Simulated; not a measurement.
## Effect of uniaxial strain ε_zz = −1.03 % on VSi2

Start from VSi$_{2}$ (space group P6_422, No. 181; a = 4.5666 Å, c = 6.3664 Å). Axes: x lies along a and z along c of the hexagonal cell.

Perturbation: the cell is compressed by 1.03 % along z with no lateral relaxation, atoms relaxed at fixed cell.

All numbers come from PBE, no spin-orbit coupling, earlier PAW set. Γ-centred 12×12×8 mesh, Fermi–Dirac width 0.05 eV.

The volume per atom falls by 0.132 Å³ (12.78 Å³ → 12.64 Å³) and the space group stays P6_422 (No. 181). The energy increases by 1.9 meV/atom and the pressure (mean of the normal stresses, compression positive) goes from zero to 2.1 GPa. The band gap is still zero and the stress (xx, yy, zz, yz, xz, xy; compression positive) comes out as (0.8, 0.8, 4.7, 0.0, 0.0, 0.0) GPa (rough).

Without a gap, meshes like the base's 12×12×8 leave anisotropic stresses uncertain by several tenths of a GPa, and small strain energies with them. Stability against distortions was not tested. Seeded moments were not kept for the base. All final runs are without spin polarisation. An odd electron count without spin: VSi2.
